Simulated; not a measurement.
Structures of equal composition on the (0001) surface of wurtzite CdSe (Cd plane on top): 2x2 Cd adatom at H3; 2x2 Cd adatom at T1. The slabs share one bottom face, and each structure is named by its start. These are constructed structures in small cells; real faces may alloy, dewet or reconstruct in larger ones, and not all known structures of the face are among them. Slabs of about 15 Å with all that they carry, Fermi-Dirac smearing of 0.025 eV. Bottom of the slabs: H caps. Relaxed from the named starts with such symmetry as they have, on meshes of like density; energies extrapolated to zero smearing; no spin-orbit coupling, no U. Spin-polarised runs, if any, are marked in brackets, and their order is one that fits the cell; the others ran without spin. Where a second, spin-polarised start was run, the lower counts.

Host crystal: wurtzite CdSe, with a band gap (PBE, scalar-relativistic without spin-orbit coupling).

All values below come from PBE (plane waves to 420 eV, PAW).

Question: Rank these by energy per 1x1 cell (lowest first), as PBE gives it.

Answer: 2x2 Cd adatom at T1 (0.000 eV (3 Cd–Se bonds broke) [spin start, no net moment], gap 0.42 eV on the mesh), 2x2 Cd adatom at H3 (0.136 eV, no gap over 0.04 eV on the mesh)
